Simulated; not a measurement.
Input and output of a self-consistent single point for the (001) slab of Co (cut from a parent of space group no. 194; 4 atoms in the cell) (unnamed code)

Computed with PBEsol, PAW files made with PBE (plane waves; the unnamed code).

This input was run:

Unnamed-code input:
```yaml
# Co
crystal:
  lattice:
    - [2.470560, 0.000000, 0.000000]
    - [-1.235280, 2.139568, 0.000000]
    - [0.000000, 0.000000, 16.066100]
  atoms:
    - { symbol: Co, position: [-0.017758, -0.034205, 0.687184], spin: 3.0 }
    - { symbol: Co, position: [0.021705, 0.026118, 0.431549], spin: 3.0 }
    - { symbol: Co, position: [0.296731, 0.620110, 0.315261], spin: 3.0 }
    - { symbol: Co, position: [0.699322, 0.387977, 0.566006], spin: 3.0 }
basis:
  ecutwfc: 420.0 eV
kpoints:
  mp_grid: { grid: [14, 14, 1] }
hamiltonian:
  xc: pbesol
  pseudopotentials: { paw: { folder: ./paw }, kind: paw }
magnetization:
  spin_polarized: true
scf:
  occupations: { method: cold, width: 0.1 eV }
output:
  forces: true
  eigenvalues: true
  stress: true
```

The program printed (abridged):

```
WARN dft: RAYON_NUM_THREADS=1 ignored (pool sized by the plan → 1); use --threads N
Pseudopotentials: kind: paw
Pseudopotential: Co, paw, valence charge 17
Crystal: 4 atoms, lattice volume = 84.924 Å³
Basis set: ecut = 420 eV, 1607 PW (Γ), exchange–correlation on 36×36×216 points (8 copies of the dense FFT grid, shifted against one another)
Bands: 48, of which v1, the nominal top of the filled ones, is band 34 counted from 1 (33 counted from 0)
Symmetry: 1 space group operations
Space group: P1 (ITA 1), of the structure as read, at distance tolerance 4.4e-5 Å
Magnetic group: BNS 1.1 (UNI 1), of the structure as read, at distance tolerance 4.4e-5 Å
k-points: 100 of 196 (time reversal used)
PAW frozen core: Co, regenerated for the run's functional, and the local potential with it
Initial density: superposition of atomic densities (neutral atoms: chi_scale 0, normalization atom)
Starting moments: Σ|m| = 12 μB on 4 of 4 sites
Initial wavefunctions: pseudopotential atomic-orbital guess
Eigensolver: davidson
Functional: x = pbesol(κ = 0.804, μ = 0.12345679012345678), c = pbesol(β = 0.046)
SCF iter   1: F=—  HF=-20369.523093 eV  |F-HF|=—  |Δ(HF+E_count)|=         —  Δρ=1.15e-1 (↑1.15e-1 ↓6.44e-2)  dr2=6.39e0  dr2_m=5.78e0  M=7.344 μB ∫|m|=7.613 μB  β_m=0.30  ethr=3.10e-3  ⟨swp⟩=10.7  Hψ=49473  notcnv=0  defer=146
Mixer restart at iter 1: flushing history
all-band conjugate gradients solve this SCF's bands
preconditioner: auto → LDOS
spin=Collinear: LDOS preconditioning applied to the charge; magnetization (m = ρ↑ − ρ↓) channel mixes plain (no charge-response kernel on spin).
SCF iter   2: F=—  HF=-20367.553599 eV  |F-HF|=—  |Δ(HF+E_count)|=    1.97e0  Δρ=7.36e-2 (↑4.61e-2 ↓7.36e-2)  dr2=9.37e-1  dr2_m=2.70e0  M=7.261 μB ∫|m|=7.607 μB  β_m=0.41  ethr=3.10e-3  ⟨swp⟩=3.6  Hψ=20791  notcnv=0  defer=1130
   [... lines left out ...]
SCF iter  14: F=—  HF=-20370.185079 eV  |F-HF|=—  |Δ(HF+E_count)|=   2.13e-7  S|Δr|=    0.00e0  Δρ=3.87e-5 (↑1.54e-5 ↓3.87e-5)  dr2=2.37e-6  dr2_m=2.22e-7  M=6.716 μB ∫|m|=7.299 μB  β_m=0.56  ethr=8.46e-9  ⟨swp⟩=3.1  Hψ=16455  notcnv=0  defer=1103
SCF iter  15: F=—  HF=-20370.185079 eV  |F-HF|=—  |Δ(HF+E_count)|=   1.48e-7  S|Δr|=    0.00e0  Δρ=2.20e-5 (↑1.26e-5 ↓2.20e-5)  dr2=4.74e-7  dr2_m=1.24e-7  M=6.716 μB ∫|m|=7.299 μB  β_m=0.61  ethr=3.49e-9  ⟨swp⟩=2.0  Hψ=11747  notcnv=0  defer=1103
SCF iter  16: F=—  HF=-20370.185079 eV  |F-HF|=—  |Δ(HF+E_count)|=   2.03e-9  S|Δr|=    0.00e0  Δρ=9.42e-6 (↑6.48e-6 ↓9.42e-6)  dr2=1.97e-7  dr2_m=2.35e-8  M=6.716 μB ∫|m|=7.299 μB  β_m=0.60  ethr=6.97e-10  ⟨swp⟩=2.1  Hψ=11419  notcnv=0  defer=1103
SCF iter  17: F=-20370.185079 eV  HF=-20370.185079 eV  |F-HF|=6.66e-8  |Δ(HF+E_count)|=   5.81e-8  S|Δr|=    0.00e0  Δρ=5.30e-6 (↑4.77e-6 ↓5.30e-6)  dr2=8.57e-8  dr2_m=8.73e-9  M=6.716 μB ∫|m|=7.299 μB  ethr=1.47e-10  ⟨swp⟩=14.7  Hψ=49751  notcnv=0
SCF 1 converged in 17 iterations: F = -20370.185079 eV  dr2 = 8.57e-8
Stability not checked (fill_not_monotonic)
SCF converged after 17 iterations
Magnetization: 6.7158 μB (37.3579 up, 30.6421 down)
Absolute magnetization: 7.3068 μB (∫|ρ↑−ρ↓|, with the PAW one-centre terms)
Spin contamination: 0.1253 ħ² per cell (⟨S²⟩ above its minimum at these occupations)
Per-site moments (μB) at R_I (Å): [(1.7422807199804342, 0.9513349113834373), (1.7146537329731288, 0.9323433461191157), (1.7374715574183304, 0.9323433461191157), (1.73568920954995, 0.9513349113834373)]
Free energy (F): -20370.185079 eV
Harris-Foulkes:  -20370.185079 eV  (|F-HF|=6.66e-8)
Internal energy: -20370.185745 eV  (E = F + TS)
E sigma→0 (E₀):  -20370.185301 eV
Entropy (-TS):   0.000666 eV (0.167 meV/atom)
Fermi energy:    7.106738 eV
Step filling:    the computed levels leave a gap of 0.0029 eV = 0.0 smearing widths
--- Per-component energies (eV) ---
  E_band       = -1759.139436
  E_kinetic    = 1166.103053
  E_local      = -65996.082107  (includes V_loc(G=0)·N_el)
  E_nonlocal   = 1744.696379
  E_hartree    = 32004.022011
  E_xc         = -365.047489
  E_vxc        = -471.448329  (∫ρ·V_xc dr)
  E_paw        = -6153.840848  (= ΣΔE_a)
  E_vpaw       = -2210.464692  (= ΣTr[D̂ρ^β])
  E_aug_tail   = -0.000062  (compensation charges beyond the density's cutoff)
  E_ewald      = 17229.209640
  E_core_change = 0.753678  (= ΣΔE_core)
  E_smearing   = 0.000666  (= −TS)
  E_closure    = -0.000000  (closes the sum)
  Σ components = -20370.185079   (vs F -20370.185079, Δ=0.00e0)
--- Forces (eV/Å), atoms counted from 1 ---
  atom   1  Co     0.02237785     0.37932158    -0.21329853
  atom   2  Co    -0.10199029    -0.34037716     1.01199517
  atom   3  Co     0.10140889     0.39929299    -0.48827040
   [... lines left out ...]
--- Stress (GPa, compression-positive) ---
       -5.931654      -0.214516      -0.272892
       -0.214516      -4.304712      -0.254292
       -0.272892      -0.254293      -1.195184
  P = ⅓ Tr σ = -3.8105 GPa (-38.105 kbar)
  The stress holds the Pulay correction. Without it, at fixed plane waves, as pw.x and ABINIT print it: P = -3.8895 GPa
--- Band table (eV; the first three rows and the last of 200) ---
  k-point 0 ↑: bands = ["-88.8000", "-88.7685", "-88.6347", "-88.5990", "-52.3256", "-52.2443", "-52.0633", "-52.0377", "-52.0283", "-51.9962", "-51.9961", "-51.9810", "-51.8715", "-51.8568", "-51.8247", "-51.8133", "-1.6665", "-0.4705", "1.2079", [...]
  k-point 1 ↑: bands = ["-88.7977", "-88.7665", "-88.6330", "-88.5971", "-52.3208", "-52.2424", "-52.0790", "-52.0414", "-52.0381", "-51.9999", "-51.9966", "-51.9835", "-51.8756", "-51.8669", "-51.8285", "-51.8246", "-1.4867", "-0.2995", "1.3667", [...]
  k-point 2 ↑: bands = ["-88.7911", "-88.7608", "-88.6282", "-88.5920", "-52.3074", "-52.2384", "-52.1177", "-52.0706", "-52.0508", "-52.0089", "-51.9998", "-51.9915", "-51.8999", "-51.8805", "-51.8586", "-51.8358", "-0.9642", "0.1863", "1.8053", [...]
  k-point 99 ↓: bands = ["-86.6636", "-86.6192", "-86.4957", "-86.4603", "-50.3177", "-50.2612", "-50.2137", "-50.1537", "-50.0883", "-50.0494", "-50.0318", "-50.0278", "-49.9180", "-49.8908", "-49.8862", "-49.8586", "2.9214", "3.0530", "3.4699", [...]
```

The run converged in 17 iterations.

The starting cell comes from a database of computed structures (which also holds hypothetical and non-ambient phases and stackings), without a prior relaxation at this level. The slab is cut from that crystal, and its faces are unrelaxed. Its four close-packed layers are stacked BACA, as in double-hcp cobalt, and not ABAB as in the ordinary hcp phase. Its atoms were displaced at random. The magnetic order is the one reached from the typed start; others were not searched systematically. Forces in this geometry exceed 1 eV/Å.

These are the values that this program gave, and no reference: magnetic slabs can end in a higher state.

Cost on one core of a shared machine: roughly 60 s.
